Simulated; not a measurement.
Worked example: self-consistent single point of LuAg4 (I4, 5 atoms in the cell) in the unnamed code.

Computed with PBEsol, default PAW files made with PBE (plane waves; the unnamed code).

The change in words: lattice scaled by 0.98; basis.ecutwfc: 420 eV → 170 eV. Reference geometry:
```
CELL_PARAMETERS angstrom
     -3.31879     3.31879     2.07391
      3.31879    -3.31879     2.07391
      3.31879     3.31879    -2.07391
ATOMIC_POSITIONS crystal
  Lu 0.01205 0.01205 0.00000
  Ag 0.59819 0.80284 0.40103
  Ag 0.40181 0.19716 0.59897
  Ag 0.80284 0.40181 0.20465
  Ag 0.19716 0.59819 0.79535
```

Reference input (self-consistent single point, DFT, PBEsol, plane waves, default PAW files made with PBE): basis.ecutwfc = 420 eV; kpoints.mp_grid.grid = 5 5 5; hamiltonian.xc = pbesol; hamiltonian.pseudopotentials = {kind: paw} (the program's default PAW files); scf.occupations.method = gaussian; scf.occupations.width = 0.1 eV. This run's input differs from it in these lines:

Unnamed-code input:
```diff
@@ -3,5 +3,5 @@
   lattice:
-    - [-3.318788, 3.318788, 2.073908]
-    - [3.318788, -3.318788, 2.073908]
-    - [3.318788, 3.318788, -2.073908]
+    - [-3.252412, 3.252412, 2.032430]
+    - [3.252412, -3.252412, 2.032430]
+    - [3.252412, 3.252412, -2.032430]
   atoms:
@@ -13,3 +13,3 @@
 basis:
-  ecutwfc: 420.0
+  ecutwfc: 170.0
 kpoints:
```

The program printed (abridged):

```
SCF iter   1: F=—  HF=-44589.767961 eV  |F-HF|=—  |Δ(HF+E_count)|=         —  Δρ=3.28e-1  dr2=5.72e1  ethr=1.77e-3  ⟨swp⟩=4.9  Hψ=3623  notcnv=0  defer=5
all-band conjugate gradients solve this SCF's bands
preconditioner: auto → Resta (q_TF=auto, 2.802 Å⁻¹)
SCF iter   2: F=—  HF=-44562.003058 eV  |F-HF|=—  |Δ(HF+E_count)|=    2.78e1  Δρ=1.51e-1  dr2=1.17e1  ethr=1.77e-3  ⟨swp⟩=3.0  Hψ=3270  notcnv=0  defer=76
   [... lines left out ...]
SCF iter   6: F=—  HF=-44556.331454 eV  |F-HF|=—  |Δ(HF+E_count)|=   3.74e-4  Δρ=3.91e-4  dr2=1.30e-4  ethr=1.78e-6  ⟨swp⟩=2.0  Hψ=1391  notcnv=0  defer=79
SCF iter   7: F=—  HF=-44556.331414 eV  |F-HF|=—  |Δ(HF+E_count)|=   4.00e-5  Δρ=6.61e-5  dr2=4.27e-6  ethr=1.29e-7  ⟨swp⟩=2.0  Hψ=1931  notcnv=0  defer=79
SCF iter   8: F=—  HF=-44556.331247 eV  |F-HF|=—  |Δ(HF+E_count)|=   1.67e-4  Δρ=1.17e-5  dr2=1.16e-7  ethr=4.22e-9  ⟨swp⟩=2.0  Hψ=1710  notcnv=0  defer=79
SCF iter   9: F=-44556.331247 eV  HF=-44556.331247 eV  |F-HF|=9.31e-10  |Δ(HF+E_count)|=   1.19e-8  Δρ=2.18e-6  dr2=3.46e-9  ethr=9.90e-11  ⟨swp⟩=8.0  Hψ=4013  notcnv=0
SCF 1 converged in 9 iterations: F = -44556.331247 eV  dr2 = 3.46e-9
Free energy (F): -44556.331247 eV
Internal energy: -44556.323553 eV  (E = F + TS)
E sigma→0 (E₀):  -44556.327400 eV
Entropy (-TS):   -0.007694 eV (-1.539 meV/atom)
Fermi energy:    18.890462 eV
--- Forces (eV/Å), atoms counted from 1 ---
  atom   1  Lu     0.00000000     0.00000000     0.38837900
  atom   2  Ag     0.22969081    -0.13312300    -0.09709563
  atom   3  Ag    -0.22969081     0.13312300    -0.09709563
  atom   4  Ag     0.13312300     0.22969081    -0.09709563
  atom   5  Ag    -0.13312300    -0.22969081    -0.09709563
--- Stress (GPa, compression-positive) ---
      -36.545192      -0.000000       0.000000
        0.000000     -36.545192       0.000000
        0.000000       0.000000     -45.867284
  P = ⅓ Tr σ = -39.6526 GPa (-396.526 kbar)
  The stress holds the Pulay correction. Without it, at fixed plane waves, as pw.x and ABINIT print it: P = -1074.1728 GPa
```

The run converged in 9 iterations. Against the reference run the free energy goes up by 29.1 eV/atom, the pressure goes from -1.48 to -39.65 GPa and the largest force goes from 0.359 to 0.388 eV/Å.

The starting cell comes from a database of computed structures (which also holds hypothetical and non-ambient phases and stackings), without a prior relaxation at this level. Its lattice was rescaled by up to half a per cent. One atom was moved a little off its site on purpose. For this run, on top of that: lattice scaled by 0.98. The unnamed code's pressure includes its estimate of the finite-basis (Pulay) stress. Without the estimate this run gives -1074.17 GPa. The cutoff lies below the one recommended for these files, and 170 eV is far too low here: compressing the cell should raise the pressure, so its fall to -39.65 GPa is an error of the small basis, which the Pulay estimate doesn't mend. The rise in energy is mostly such an error too. The force on Lu also changes sign, from -0.359 to 0.388 eV/Å along z, though the largest force looks almost unchanged. None of these changes shows what compression alone does.
